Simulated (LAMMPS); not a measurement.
Impacts of Si atoms on a fresh (001) slab of Si (diamond structure) at 300 K, 45° from the normal (azimuth 22°), up to 40 at each energy; slab depth and time followed grow with the energy.

Method: classical MD, pair style tersoff/zbl, file SiC.tersoff.zbl, run in LAMMPS.

```csv
energy (eV),vacant sites below 4 Å (per ion)
50,0.225
100,0.400
200,2.10
500,8.55
750,14.2
```

Q: Fit a power law, ln y = a + b ln x, to these rows (x is the first column, y the second) and predict the run at x = 300.

A: Least squares gives a = -8.0112 and b = 1.621. At x = 300 the fit predicts 3.43 per ion. The run itself gave 3.9 ± 0.4, so the fit is 12 % low.

Caution: depths under zero lie above the old surface, the extra atoms can include the ion, and sites are counted after a short relaxation.

Caution: no electronic stopping, which lengthens ranges.

Caution: the (001) face starts bulk-cut, without dimer rows.

Caution (4 of the 6 runs): some ions came near the held bottom, so the tail is cut.
